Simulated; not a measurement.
Step 5 of the relaxation of Sc interstitial in alpha quartz, charge +1: positions (Å) and forces (eV/Å). All values below come from PBE, PAW (plane waves to 420 eV). 2×2×2 Γ-centred k-points, no spin polarisation. The relaxation began from the geometry relaxed at the charge before, with small random moves. Other starts of this defect can end lower.

```
73
Lattice="10.0423 0.0000 0.0000 -5.0211 8.6968 0.0000 0.0000 0.0000 11.0190" Properties=species:S:1:pos:R:3:forces:R:3 pbc="T T T"
Si    -1.2949     2.1494     1.7037   -0.0256    0.0368   -0.0162
Si     2.0220    -0.2188     3.6370   -0.0235    0.0777   -0.0411
Si     1.3769     2.4470     0.0615    0.0189    0.0133    0.0655
O     -1.0706     3.2706     2.8618   -0.0539   -0.0319    0.0149
O      0.0549     1.9150     0.8481    0.0490    0.0071    0.0449
O      1.1682     0.8786     4.4654   -0.0674   -0.0015    0.0509
O      0.8423     3.5055     4.7250   -0.0933    0.0380   -0.0274
O      3.1258     0.5865     2.7131   -0.0166   -0.0350   -0.0301
O      2.6159     2.6177     1.1133    0.0131   -0.0294   -0.0637
Si    -1.0151     2.1315     7.5163    0.0487    0.0126    0.0413
Si     2.5147     0.1579     9.2134   -0.0357   -0.0168    0.0500
Si     1.2958     2.1580     5.4888    0.1708   -0.0760   -0.1028
O     -0.8889     3.1926     8.7297    0.0028    0.0494   -0.0151
O      0.4342     1.8629     6.8256   -0.0397   -0.0015    0.0448
O      1.6958     1.3682     9.9099   -0.0354   -0.0249   -0.0341
O      1.0650     3.8933    10.3836   -0.0394    0.0127   -0.0305
O      3.5928     0.7879     8.1566    0.0509    0.0760   -0.1163
O      2.8918     2.2819     5.9047    0.0661   -0.0589    0.1769
Si    -3.8628     6.2886     1.6776   -0.0006   -0.0459   -0.0237
Si    -0.1387     4.3026     3.6910    0.0938   -0.0745    0.0558
Si    -1.2341     6.6625     0.0558   -0.0221   -0.0406   -0.0163
O     -3.9259     7.4250     2.8664    0.0272   -0.0106    0.0624
O     -2.3486     6.1330     1.1267    0.0149    0.0293    0.0347
O     -1.1478     5.2585     4.5389    0.0176    0.0670   -0.0381
O     -1.8872     7.7865     4.6802    0.0140    0.0421    0.0037
O      0.8063     5.1553     2.6872   -0.0016    0.0458   -0.0065
O      0.1469     6.9807     0.8482    0.0081    0.0135    0.0023
Si    -3.7313     6.5655     7.4717    0.0100   -0.0151    0.0145
Si     0.0064     4.4466     9.2661    0.0337   -0.0242    0.0192
Si    -1.3066     6.5002     5.5618   -0.0270   -0.1202   -0.0138
O     -3.5282     7.8763     8.4082   -0.0063   -0.0199    0.0185
O     -2.3199     6.1466     6.7608    0.0129    0.0170    0.0101
O     -0.9990     5.5218     9.9455   -0.0208    0.0122    0.0218
O     -1.7254     8.0372    10.3768    0.0360    0.0182   -0.0378
O      0.7724     5.1320     7.9964    0.0060   -0.0062   -0.0037
O      0.1562     6.9632     6.1193   -0.0032    0.0576   -0.0048
Si     3.8188     1.9313     1.9934    0.1366    0.0345    0.1817
Si     7.5705     0.0270     3.6163    0.2003   -0.0438   -0.0449
Si     6.1505     2.2564    -0.0506   -0.0316    0.0078    0.0449
O      4.1344     2.9510     3.2991   -0.1361    0.0164   -0.1483
O      5.0586     1.6343     0.9916   -0.0626   -0.0247   -0.0415
O      6.7764     1.1701     4.5240   -0.0820    0.0308   -0.0148
O      6.1996     3.7748     4.7142    0.1066   -0.0262    0.0294
O      8.3996     0.7239     2.4249   -0.0619   -0.0235    0.0255
O      7.5132     2.6209     0.7601    0.0638    0.0047   -0.0419
Si     3.9343     2.0461     7.1932   -0.0683    0.1055   -0.0681
Si     7.3882     0.0461     9.1207    0.0524    0.0291    0.0368
Si     6.6968     2.4821     5.5548   -0.1142    0.1775    0.0569
O      3.9679     3.4082     8.0939   -0.0149   -0.0469    0.0319
O      5.4135     1.9294     6.4370    0.0860   -0.0201    0.0700
O      6.4459     1.1795     9.7902   -0.0149   -0.0176   -0.0075
O      5.5290     3.5951    10.3002    0.0483    0.0238   -0.0370
O      8.4153     0.7318     8.0508   -0.0429   -0.0035   -0.0562
O      8.0493     2.7811     6.3598   -0.0316   -0.1127   -0.0371
Si     1.2576     6.5162     1.9301   -0.0169   -0.0611   -0.0068
Si     5.0177     4.2914     3.6978   -0.0690   -0.1754    0.0841
Si     3.6657     6.5819    -0.0656    0.0100   -0.0062    0.0194
O      1.3860     7.7170     3.0630   -0.0221    0.0258    0.0254
O      2.6881     6.2624     1.2030    0.0041   -0.0097    0.0051
O      4.0708     5.3439     4.4736    0.0351    0.0299   -0.0295
O      3.5399     7.9330     4.6161   -0.0709    0.0752    0.0710
O      5.6807     4.8912     2.3487    0.0319    0.0038   -0.0428
O      5.1937     6.7417     0.4800   -0.0336    0.0384   -0.0141
Si     1.2587     6.4969     7.2584    0.0243   -0.0627   -0.0055
Si     4.7343     4.4036     9.1381    0.0230    0.0008    0.0341
Si     3.8696     6.6021     5.4891    0.0309   -0.0926   -0.0321
O      1.4066     7.6976     8.3344   -0.0424    0.0058   -0.0021
O      2.6662     6.2164     6.5041   -0.0066    0.0256    0.0195
O      3.6332     5.3845     9.8423   -0.0185    0.0114   -0.0152
O      3.2273     7.9847    10.2681    0.0014    0.0077   -0.0158
O      5.8393     5.2869     8.3385   -0.0265   -0.0137   -0.0589
O      5.2354     6.9146     6.3034    0.0055    0.0488   -0.0079
Sc     4.5476     0.8470     4.5393   -0.0754    0.0445   -0.1182
```

The cell's energy here lies 1.12 eV above the relaxed end, reached after 37 steps.
